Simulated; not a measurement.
Periodic model of Si(100)-2x1:H with two neighbouring bare sites, 5 layers (cell 7.7 x 15.3 Å; k mesh 2x1x1). Geometries come from PBE-D3(BJ) (plane waves to 420 eV, PAW). The slab states were run without spin polarisation. Static barriers from climbing-image NEB or a saddle search; ends from one prepared geometry each; cell and mesh not converged. The saddle order is not shown.

Step: H2O dissociates at its O-H bond, O on Si and H on Si (intradimer). It starts as a whole molecule already bound to a surface Si through its O (Si-O 2.03 Å), and energies count from that state, not from free H2O.

**Question.** The k mesh is made denser (doubled along each surface axis, or two more points from three on) for single points on the same geometries. What does that buy, and at what cost?

**Answer.** The barrier goes from 0.23 eV to 0.23 eV and the reaction energy from -1.72 eV to -1.74 eV, for roughly 2.6 times the cost of a single point.
